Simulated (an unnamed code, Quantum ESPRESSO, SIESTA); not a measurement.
**One structure in several programs: CuPdO2 (Pmmm, 4 atoms in the cell)**

Self-consistent single point.

```
CELL_PARAMETERS angstrom
      2.93688     0.00000     0.00000
      0.00000     3.01990     0.00000
      0.00000     0.00000     5.26509
ATOMIC_POSITIONS crystal
  Cu 0.50000 0.50000 0.50000
  Pd 0.00000 0.00000 0.00000
  O  0.00000 0.50000 0.74049
  O  0.00000 0.50000 0.25951
```

Shared settings, as the unnamed code writes them: kpoints.mp_grid.grid = 11 11 6; scf.occupations.method = gaussian; scf.occupations.width = 0.0037 Ry. Potentials and cutoffs stand in the table.

```json
[
 {"code": "SIESTA", "model": "LDA PW92+U, numerical atomic orbitals DZP, PseudoDojo LDA standard norm-conserving potentials (rewritten from UPF to PSML)", "pressure (GPa)": "-7.61", "largest force (eV/Å)": "0.199", "cutoff": "grid 350 Ry"},
 {"code": "Quantum ESPRESSO", "model": "LDA (PZ)+U, GBRV 1.5 ultrasoft (LDA) pseudopotentials", "pressure (GPa)": "-7.07", "largest force (eV/Å)": "0.248", "cutoff": "50 Ry"},
 {"code": "unnamed code", "model": "LDA (PW92)+U, PAW files made with PBE", "pressure (GPa)": "-8.82", "largest force (eV/Å)": "0.437", "cutoff": "default"}
]
```

Hubbard term: U Cu-3d 3 eV; the projectors are ortho-atomic in the unnamed code and Quantum ESPRESSO, and atomic orbitals with a cutoff in SIESTA.

Spin polarisation is off in all three runs; with an odd number of electrons in the cell that forces a metal, and a magnetic state may lie lower. The U value is a test value, and with U on an open shell several self-consistent states can exist.

The spread over the programs that give each value: pressure within 1.75 GPa; largest force within 0.238 eV/Å.

SIESTA uses small atom-centred bases, whose incompleteness enters pressures, forces and empty levels differently from a plane-wave cutoff. The unnamed code's pressure is given at a fixed set of plane waves, as the other plane-wave codes print theirs; with its correction for the finite basis it is -8.32 GPa (the shift of 0.50 GPa shows how far the cutoff is from converged). The same LDA comes in different parametrisations, which differ slightly. The same U acts on different projectors in each program, which moves gaps, moments and pressures.

The starting cell comes from a database of computed structures (which also holds hypothetical and non-ambient phases and stackings), without a prior relaxation at this level.

Keys are those of the unnamed code.
